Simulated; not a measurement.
**A self-consistent single point of CaB₆ (P4mm, 7 atoms in the cell) with the unnamed code**

Method: PBE (plane waves, PAW; the unnamed code).

Input:

Unnamed-code input:
```yaml
# CaB6
crystal:
  lattice:
    - [4.170750, 0.000000, 0.000000]
    - [0.000000, 4.170750, 0.000000]
    - [0.000000, 0.000000, 4.170750]
  atoms:
    - { symbol: Ca, position_ang: [0.000000, 0.000000, 0.049999] }
    - { symbol: B, position_ang: [3.328259, 2.085375, 2.085375] }
    - { symbol: B, position_ang: [2.085375, 0.842492, 2.085375] }
    - { symbol: B, position_ang: [2.085375, 3.328259, 2.085375] }
    - { symbol: B, position_ang: [0.842492, 2.085375, 2.085375] }
    - { symbol: B, position_ang: [2.085375, 2.085375, 3.328259] }
    - { symbol: B, position_ang: [2.085375, 2.085375, 0.842492] }
basis:
  ecutwfc: 420.0
kpoints:
  mp_grid:
    grid: [6, 6, 6]
hamiltonian:
  xc: pbe
  pseudopotentials:
    kind: paw
scf:
  occupations:
    method: fermi_dirac
    width: 0.05
output:
  forces: true
  eigenvalues: true
  stress: true
```

Output (repeated stretches shortened):

```
WARN dft: RAYON_NUM_THREADS=1 ignored (pool sized by the plan → 1); use --threads N
Pseudopotentials: kind: paw
Pseudopotential: Ca, paw, valence charge 10
Pseudopotential: B, paw, valence charge 3
Crystal: 7 atoms, lattice volume = 72.551 Å³
Basis set: ecut = 420 eV, 1365 PW (Γ), exchange–correlation on 60×60×60 points (8 copies of the dense FFT grid, shifted against one another)
Bands: 21, of which v1, the nominal top of the filled ones, is band 14 counted from 1 (13 counted from 0)
Symmetry: 8 space group operations
Space group: P4mm (ITA 99), of the structure as read, at distance tolerance 4.2e-5 Å
k-points: 40 of 216 (time reversal used)
Initial density: superposition of atomic densities (neutral atoms: chi_scale 0, normalization atom), corrected by the library's trained network
Initial wavefunctions: pseudopotential atomic-orbital guess
Eigensolver: davidson
Functional: x = pbe(κ = 0.804, μ = 0.2195149727645171), c = pbe(β = 0.06672455060314922)
SCF iter   1: F=—  HF=-2755.199822 eV  |F-HF|=—  |Δ(HF+E_count)|=         —  Δρ=1.35e-3  dr2=5.64e-4  ethr=1.77e-3  ⟨swp⟩=7.7  Hψ=5345  notcnv=0  defer=3
all-band conjugate gradients solve this SCF's bands
preconditioner: auto → Kerker (q_TF=auto, 2.328 Å⁻¹)
SCF iter   2: F=—  HF=-2755.200917 eV  |F-HF|=—  |Δ(HF+E_count)|=   1.10e-3  Δρ=7.76e-4  dr2=2.13e-4  ethr=2.01e-6  ⟨swp⟩=2.4  Hψ=1742  notcnv=0  defer=15
SCF iter   3: F=—  HF=-2755.201240 eV  |F-HF|=—  |Δ(HF+E_count)|=   3.22e-4  Δρ=1.16e-4  dr2=1.82e-5  ethr=7.60e-7  ⟨swp⟩=2.8  Hψ=1395  notcnv=0  defer=15
SCF iter   4: F=—  HF=-2755.201255 eV  |F-HF|=—  |Δ(HF+E_count)|=   1.54e-5  Δρ=4.67e-5  dr2=2.34e-6  ethr=6.50e-8  ⟨swp⟩=2.5  Hψ=1098  notcnv=0  defer=15
iter 5 did not close the SCF: its close was put off for the readings that it lacked (scf_convergence_deferred on its scf_iter line)
SCF iter   5: F=-2755.201256 eV  HF=-2755.201256 eV  |F-HF|=1.34e-8  |Δ(HF+E_count)|=   1.40e-6  Δρ=9.32e-6  dr2=7.12e-8  ethr=8.35e-9  ⟨swp⟩=2.0  Hψ=1113  notcnv=0  defer=15
SCF iter   6: F=-2755.201256 eV  HF=-2755.201256 eV  |F-HF|=7.05e-10  |Δ(HF+E_count)|=   3.00e-8  Δρ=2.58e-6  dr2=4.18e-9  ethr=2.54e-10  ⟨swp⟩=6.8  Hψ=4185  notcnv=0
SCF 1 converged in 6 iterations: F = -2755.201256 eV  dr2 = 4.18e-9
SCF converged after 6 iterations
Free energy (F): -2755.201256 eV
Harris-Foulkes:  -2755.201256 eV  (|F-HF|=7.05e-10)
Internal energy: -2755.198485 eV  (E = F + TS)
E sigma→0 (E₀):  -2755.199871 eV
Entropy (-TS):   -0.002772 eV (-0.396 meV/atom)
Fermi energy:    8.201768 eV
--- Per-component energies (eV) ---
  E_band       = -96.740169
  E_kinetic    = 575.292403
  E_local      = -872.489102  (includes V_loc(G=0)·N_el)
  E_nonlocal   = 131.900063
  E_hartree    = 275.803126
  E_xc         = -332.064289
  E_vxc        = -402.531810  (∫ρ·V_xc dr)
  E_paw        = -1329.964919  (= ΣΔE_a)
  E_vpaw       = -80.517031  (= ΣTr[D̂ρ^β])
  E_aug_tail   = -0.000021  (compensation charges beyond the density's cutoff)
  E_ewald      = -1203.675744
  E_smearing   = -0.002772  (= −TS)
  E_closure    = -0.000000  (closes the sum)
  Σ components = -2755.201256   (vs F -2755.201256, Δ=0.00e0)
--- Forces (eV/Å), atoms counted from 1 ---
  atom   1  Ca     0.00000000     0.00000000    -0.05897814
  atom   2  B     -0.00800548     0.00000000     0.01908825
  atom   3  B      0.00000000     0.00800548     0.01908825
  atom   4  B      0.00000000    -0.00800548     0.01908825
  atom   5  B      0.00800548     0.00000000     0.01908825
  atom   6  B      0.00000000     0.00000000    -0.01215581
  atom   7  B     -0.00000000     0.00000000    -0.00522855
  max |Σ_I F_I| component: 9.52e-6 eV/Å
--- Stress (GPa, compression-positive) ---
       -2.445930       0.000000       0.000000
        0.000000      -2.445930       0.000000
        0.000000       0.000000      -2.418826
  P = ⅓ Tr σ = -2.4369 GPa (-24.369 kbar)
  The stress holds the Pulay correction. Without it, at fixed plane waves, as pw.x and ABINIT print it: P = -2.6795 GPa
--- Band table (eV; the first three rows and the last of 40) ---
  k-point 0: bands = ["-33.0792", "-14.0576", "-14.0569", "-14.0569", "-6.1720", "1.3775", "1.6153", "1.6153", "1.6154", "2.8908", "2.8941", "7.8369", "7.8411", "7.8411", "10.9521", "10.9647", "10.9647", "11.4874", "11.5185", "12.8255", "12.8345"]
  k-point 1: bands = ["-33.0786", "-14.0710", "-14.0554", "-14.0554", "-6.0858", "0.2565", "1.7018", "1.7018", "1.9015", "2.9746", "4.0266", "7.1670", "7.1670", "7.9202", "9.6743", "11.5860", "11.5860", "11.6698", "12.6002", "12.7042", "12.7042"]
  k-point 2: bands = ["-33.0776", "-14.0975", "-14.0524", "-14.0524", "-5.8942", "-0.8004", "1.9002", "1.9002", "2.0466", "3.1617", "5.6344", "6.2159", "6.2159", "8.1063", "8.5504", "11.4880", "11.4880", "11.9435", "12.1493", "12.6882", "13.8265"]
  k-point 39: bands = ["-33.0730", "-14.0910", "-14.0905", "-14.0905", "-5.2866", "-0.2675", "-0.2675", "-0.2663", "3.8672", "3.8682", "3.8682", "7.0787", "7.0787", "7.0801", "12.3391", "12.8196", "12.8227", "12.8816", "12.8966", "12.8966", "13.7691"]
```

The run converged in 6 iterations.

The starting cell has typed, rounded lattice constants, without a prior relaxation at this level. Its lattice was rescaled by up to half a per cent. One atom was moved a little off its site on purpose. The unnamed code's pressure includes its estimate of the finite-basis (Pulay) stress.
